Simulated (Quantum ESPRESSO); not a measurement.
Output of a Quantum ESPRESSO run (abridged):

```
     G-vector sticks info
     --------------------
     sticks:   dense  smooth     PW     G-vecs:    dense   smooth      PW
     Sum        2277    1139    337                65389    23125    3791

     bravais-lattice index     =            7
     lattice parameter (alat)  =       8.1758  a.u.
     unit-cell volume          =     676.5557 (a.u.)^3
     number of atoms/cell      =            5
     number of atomic types    =            3
     number of electrons       =        57.00
     number of Kohn-Sham states=           35
     kinetic-energy cutoff     =      40.0000  Ry
     charge density cutoff     =     320.0000  Ry
     scf convergence threshold =      1.0E-09
     mixing beta               =       0.3000
     number of iterations used =            8  plain     mixing
     Exchange-correlation=  SLA  PZ   NOGX NOGC
                           (   1   1   0   0   0   0   0)

     crystal axes: (cart. coord. in units of alat)
               a(1) = (   0.500000  -0.500000   1.237972 )
               a(2) = (   0.500000   0.500000   1.237972 )
               a(3) = (  -0.500000  -0.500000   1.237972 )

     reciprocal axes: (cart. coord. in units 2 pi/alat)
               b(1) = (  1.000000 -1.000000  0.000000 )
               b(2) = (  0.000000  1.000000  0.403887 )
               b(3) = ( -1.000000  0.000000  0.403887 )

     ./la_lda_v1.uspp.F.UPF
     Pseudo is Ultrasoft + core correction, Zval = 11.0
     Using radial grid of  995 points,  8 beta functions with:
     Q(r) pseudized with  8 coefficients,  rinner =    1.700   1.700   1.700
                                                       1.700   1.700   1.700
                                                       1.700

     ./si_lda_v1.uspp.F.UPF
     Pseudo is Ultrasoft + core correction, Zval =  4.0
     Using radial grid of  899 points,  6 beta functions with:
     Q(r) pseudized with  8 coefficients,  rinner =    0.900   0.900   0.900
                                                       0.900   0.900

     ./ag_lda_v1.4.uspp.F.UPF
     Pseudo is Ultrasoft + core correction, Zval = 19.0
     Using radial grid of  887 points,  6 beta functions with:
     Q(r) pseudized with  6 coefficients,  rinner =    1.300   1.300   1.300
                                                       1.300   1.300

     atomic species   valence    mass     pseudopotential
     La               11.00   138.90550     La( 1.00)
     Si                4.00    28.08500     Si( 1.00)
     Ag               19.00   107.86820     Ag( 1.00)

      8 Sym. Ops. (no inversion) found

   Cartesian axes

     site n.     atom                  positions (alat units)
         1        La     tau(   1) = (   0.0000000   0.0000000   0.0115577  )
         2        Si     tau(   2) = (   0.0000000   0.0000000   1.5093597  )
         3        Si     tau(   3) = (   0.0000000   0.0000000   0.9665834  )
         4        Ag     tau(   4) = (   0.0000000   0.5000000   0.6189858  )
         5        Ag     tau(   5) = (  -0.5000000   0.0000000   0.6189858  )

     number of k points=    18  Fermi-Dirac smearing, width (Ry)=  0.0073
                       cart. coord. in units 2pi/alat
        k(    1) = (   0.0000000   0.0000000   0.0000000), wk =   0.0160000
        k(    2) = (  -0.2000000   0.0000000   0.0807773), wk =   0.1280000
        k(    3) = (  -0.4000000   0.0000000   0.1615546), wk =   0.1280000
   [... 15 lines left out ...]

     Dense  grid:    65389 G-vectors     FFT dimensions: (  72,  72,  72)

     Smooth grid:    23125 G-vectors     FFT dimensions: (  48,  48,  48)

     Initial potential from superposition of free atoms

     starting charge      55.9701, renormalised to      57.0000

     negative rho (up, down):  8.546E-02 0.000E+00

     Self-consistent Calculation

     iteration #  1     ecut=    40.00 Ry     beta= 0.30
     Davidson diagonalization with overlap
     ethr =  1.00E-02,  avg # of iterations =  2.0

     negative rho (up, down):  4.024E-02 0.000E+00

     total energy              =    -710.09822485 Ry
     estimated scf accuracy    <       8.40627454 Ry

     iteration #  2     ecut=    40.00 Ry     beta= 0.30
     Davidson diagonalization with overlap
     ethr =  1.00E-02,  avg # of iterations =  4.4

     negative rho (up, down):  4.639E-02 0.000E+00

     total energy              =    -712.96422768 Ry
     estimated scf accuracy    <       2.53451684 Ry

     iteration #  3     ecut=    40.00 Ry     beta= 0.30
     Davidson diagonalization with overlap
     ethr =  4.45E-03,  avg # of iterations =  1.9

     negative rho (up, down):  5.509E-02 0.000E+00

     total energy              =    -713.00057920 Ry
     estimated scf accuracy    <       0.37612594 Ry

   [... 10 blocks of this kind left out ...]

     iteration # 14     ecut=    40.00 Ry     beta= 0.30
     Davidson diagonalization with overlap
     ethr =  6.59E-12,  avg # of iterations =  2.6

     negative rho (up, down):  6.337E-02 0.000E+00

     total energy              =    -713.07540600 Ry
     estimated scf accuracy    <          1.9E-09 Ry

     iteration # 15     ecut=    40.00 Ry     beta= 0.30
     Davidson diagonalization with overlap
     ethr =  3.35E-12,  avg # of iterations =  4.4

     negative rho (up, down):  6.337E-02 0.000E+00

     End of self-consistent calculation

          k = 0.0000 0.0000 0.0000 (  2873 PWs)   bands (ev):

   -79.6898 -79.6849 -43.2410 -43.2389 -43.2389 -43.2337 -43.1976 -43.1976
   -19.9364  -3.6504  -3.4995  -3.4995   2.6381   5.1687   6.2871   6.7943
     6.9938   6.9938   7.9483   7.9483   8.0742   8.4304   8.7732   8.8068
     9.0459  11.3488  11.3488  12.0333  12.8782  12.8782  14.3390  14.8928
    14.9786  15.0281  15.0288

          k =-0.2000 0.0000 0.0808 (  2896 PWs)   bands (ev):

   -79.6894 -79.6854 -43.2405 -43.2352 -43.2350 -43.2345 -43.2019 -43.2017
   -19.9317  -3.6445  -3.6166  -3.4861   3.0074   5.1464   6.5831   6.8639
     6.9708   7.1065   7.6568   7.8313   7.9869   8.2828   8.4511   8.6339
     9.3663  10.5455  11.5642  11.7171  12.4856  13.4039  14.7283  14.8879
    14.9693  14.9891  15.0469

   [... 16 blocks of this kind left out ...]

     the Fermi energy is    12.6835 ev

!    total energy              =    -713.07540600 Ry
     estimated scf accuracy    <          5.9E-11 Ry
     smearing contrib. (-TS)   =      -0.00403250 Ry
     internal energy E=F+TS    =    -713.07137350 Ry

     The total energy is F=E-TS. E is the sum of the following terms:
     one-electron contribution =    -410.25230596 Ry
     hartree contribution      =     228.07373720 Ry
     xc contribution           =    -114.69776350 Ry
     ewald contribution        =    -416.19504125 Ry

     convergence has been achieved in  15 iterations

     negative rho (up, down):  6.337E-02 0.000E+00

     Forces acting on atoms (cartesian axes, Ry/au):

     atom    1 type  1   force =    -0.00000000    0.00000000   -0.00853181
     atom    2 type  2   force =     0.00000000    0.00000000    0.01575975
     atom    3 type  2   force =     0.00000000    0.00000000   -0.01411027
     atom    4 type  3   force =     0.00000000    0.00000000    0.00344116
     atom    5 type  3   force =     0.00000000    0.00000000    0.00344116

     Total force =     0.023323     Total SCF correction =     0.000006

     negative rho (up, down):  6.337E-02 0.000E+00
          total   stress  (Ry/bohr**3)                   (kbar)     P=      -76.51
  -0.00051322   0.00000000   0.00000000          -75.50        0.00        0.00
  -0.00000000  -0.00051322   0.00000000           -0.00      -75.50        0.00
   0.00000000  -0.00000000  -0.00053396            0.00       -0.00      -78.55

   JOB DONE.
```

Q: Reconstruct the input of this run.

A: Other spellings and defaults could give the same log, and not every line can be read from it. The input that was run (DFT, LDA (PZ), plane waves, GBRV 1.5 ultrasoft (LDA) pseudopotentials):

```fortran
&CONTROL
 calculation = 'scf'
 prefix = 'la(siag)2'
 outdir = './work'
 pseudo_dir = './'
 tprnfor = .true.
 tstress = .true.
/
&SYSTEM
 ibrav = 7
 celldm(1) = 8.1758131508
 celldm(3) = 2.475943116464
 nat = 5
 ntyp = 3
 ecutwfc = 40
 ecutrho = 320
 occupations = 'smearing'
 smearing = 'fermi-dirac'
 degauss = 0.0073499
/
&ELECTRONS
 conv_thr = 1.0d-9
 mixing_beta = 0.3
/
ATOMIC_SPECIES
La   138.9055  la_lda_v1.uspp.F.UPF
Si    28.0850  si_lda_v1.uspp.F.UPF
Ag   107.8682  ag_lda_v1.4.uspp.F.UPF
ATOMIC_POSITIONS {angstrom}
La    0.0000000000    0.0000000000    0.0500038681
Si    0.0000000000    0.0000000000    6.5301752389
Si    0.0000000000    0.0000000000    4.1818787611
Ag    0.0000000000    2.1632270000    2.6780135000
Ag   -2.1632270000    0.0000000000    2.6780135000
K_POINTS {automatic}
5 5 5  0 0 0
```

The starting cell comes from a database of computed structures (which also holds hypothetical and non-ambient phases and stackings), without a prior relaxation at this level. Its lattice was rescaled by up to half a per cent. One atom was moved a little off its site on purpose. With a pressure of about -8 GPa the cell is away from its equilibrium volume at this level.
